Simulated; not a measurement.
**Step by step: formation energy of GaN (P6₂22) from the elements**

This concerns the formation energy of GaN (P6₂22) from the elements. Reaction: Ga (Cmce) + 1/2 N2 (gas) → GaN (P6₂22). Negative: the products are lower in energy. The value is per atom of the solid.

GaN (P6₂22), 6 atoms in the cell; this is a structure built by hand that this text hasn't matched to a measured one. Conventional cell: a = b = 3.1370 Å, c = 7.3961 Å, α = β = 90.00°, γ = 120.00°.

Setting: static, neutral cells (PAW) whose structures rest at the PBE+D3(BJ) level. The program runs with its default PAW set.

Total energies of the cells in eV, at zero smearing width. They compare only within one column; the weights balance every element.

```csv
cell,atoms,weight,PBE+D3(BJ)
GaN (P6₂22),6,+4/3,-12503.15123
Ga (Cmce),4,−1,-15133.25202
N2 (gas),2,−2,-768.03814
```

PBE+D3(BJ): 4/3 × (-12503.15123) − (-15133.25202) − 2 × (-768.03814) = -1.540 eV; dividing by 8 atoms gives -0.19 eV/atom.

What follows from the PBE+D3(BJ) value: A formula unit of GaN has 2 atoms, so it forms with -0.1925 × 2 = -0.385 eV, or -37.1 kJ/mol at 96.485 kJ/mol per eV.
